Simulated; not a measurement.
Start of a relaxation of (Ga,In)As alloy cell Ga5In3As8 (zinc blende start), prepared with a machine-learned potential:

```yaml
crystal:
  lattice:
    - [-5.92227, 5.92234, 5.92254]
    - [5.92224, -5.92241, 5.92259]
    - [5.92222, 5.92236, -5.92261]
  atoms:
    - { symbol: Ga, position: [0.99766, 0.24558, 0.74767] }
    - { symbol: In, position: [0.99412, 0.49395, 0.49695] }
    - { symbol: In, position: [0.99952, 0.75003, 0.24976] }
    - { symbol: Ga, position: [0.24794, 0.00490, 0.75262] }
    - { symbol: Ga, position: [0.00250, 0.00502, 0.00037] }
    - { symbol: Ga, position: [0.24733, 0.24939, 0.49543] }
    - { symbol: Ga, position: [0.24994, 0.49568, 0.24993] }
    - { symbol: In, position: [0.50594, 0.75280, 0.75260] }
    - { symbol: In, position: [0.24965, 0.75003, 0.00272] }
    - { symbol: In, position: [0.50357, 0.00340, 0.50318] }
    - { symbol: Ga, position: [0.49749, 0.25202, 0.24980] }
    - { symbol: Ga, position: [0.74950, 0.49750, 0.74717] }
    - { symbol: In, position: [0.49988, 0.49660, 0.00013] }
    - { symbol: Ga, position: [0.75397, 0.75186, 0.50456] }
    - { symbol: Ga, position: [0.75286, 0.00226, 0.25043] }
    - { symbol: Ga, position: [0.74841, 0.24823, 0.99817] }
    - { symbol: As, position: [0.23711, 0.48559, 0.99866] }
    - { symbol: As, position: [0.24918, 0.76262, 0.74849] }
    - { symbol: As, position: [0.25053, 0.01282, 0.51251] }
    - { symbol: As, position: [0.50090, 0.23855, 0.00135] }
    - { symbol: As, position: [0.24951, 0.24822, 0.24882] }
    - { symbol: As, position: [0.49935, 0.48671, 0.73746] }
    - { symbol: As, position: [0.49998, 0.73778, 0.48679] }
    - { symbol: As, position: [0.76377, 0.01247, 0.01215] }
    - { symbol: As, position: [0.51354, 0.01452, 0.25131] }
    - { symbol: As, position: [0.76264, 0.26160, 0.76221] }
    - { symbol: As, position: [0.73766, 0.49962, 0.49886] }
    - { symbol: As, position: [0.98626, 0.75158, 0.98697] }
    - { symbol: As, position: [0.74924, 0.76203, 0.26243] }
    - { symbol: As, position: [0.99937, 0.00035, 0.75106] }
    - { symbol: As, position: [0.00104, 0.23903, 0.50170] }
    - { symbol: As, position: [0.99962, 0.48723, 0.23773] }
```

All values below come from PBE (plane waves to 420 eV, PAW). Spin–orbit coupling is left out. Its k-point mesh 3×3×3, Fermi–Dirac width 0.01 eV.

Held fixed: nothing of the cell; free forces relaxed under 0.03 eV/Å.

Q: What does it relax into, and how much energy is released?

A: The energy falls by 0.050 eV, and the end has space group P1.

```yaml
crystal:
  lattice:
    - [-5.91991, 5.90970, 5.90481]
    - [5.92606, -5.91081, 5.91206]
    - [5.91589, 5.90678, -5.90591]
  atoms:
    - { symbol: Ga, position: [0.99824, 0.24458, 0.75128] }
    - { symbol: In, position: [0.99432, 0.49454, 0.49652] }
    - { symbol: In, position: [0.99790, 0.75168, 0.24987] }
    - { symbol: Ga, position: [0.24864, 0.00685, 0.75503] }
    - { symbol: Ga, position: [0.00081, 0.00447, 0.99969] }
    - { symbol: Ga, position: [0.24846, 0.24690, 0.49694] }
    - { symbol: Ga, position: [0.24683, 0.48722, 0.24363] }
    - { symbol: In, position: [0.50604, 0.75241, 0.75003] }
    - { symbol: In, position: [0.24799, 0.75235, 0.00008] }
    - { symbol: In, position: [0.50538, 0.00497, 0.50381] }
    - { symbol: Ga, position: [0.49912, 0.25151, 0.24977] }
    - { symbol: Ga, position: [0.74659, 0.49783, 0.74475] }
    - { symbol: In, position: [0.49901, 0.49478, 0.00031] }
    - { symbol: Ga, position: [0.74952, 0.75153, 0.50262] }
    - { symbol: Ga, position: [0.75796, 0.00829, 0.25657] }
    - { symbol: Ga, position: [0.75417, 0.24881, 0.00116] }
    - { symbol: As, position: [0.23757, 0.48690, 0.99712] }
    - { symbol: As, position: [0.24937, 0.76166, 0.74596] }
    - { symbol: As, position: [0.25170, 0.01139, 0.51276] }
    - { symbol: As, position: [0.50396, 0.23935, 0.00278] }
    - { symbol: As, position: [0.24907, 0.24345, 0.24776] }
    - { symbol: As, position: [0.49754, 0.48701, 0.73829] }
    - { symbol: As, position: [0.49604, 0.73677, 0.48359] }
    - { symbol: As, position: [0.76454, 0.01208, 0.01280] }
    - { symbol: As, position: [0.51383, 0.01473, 0.25187] }
    - { symbol: As, position: [0.76354, 0.26256, 0.76278] }
    - { symbol: As, position: [0.73707, 0.49979, 0.49670] }
    - { symbol: As, position: [0.98438, 0.75201, 0.98650] }
    - { symbol: As, position: [0.74706, 0.76159, 0.26126] }
    - { symbol: As, position: [0.99714, 0.99952, 0.75155] }
    - { symbol: As, position: [0.00457, 0.24253, 0.50656] }
    - { symbol: As, position: [0.00165, 0.48991, 0.23963] }
```
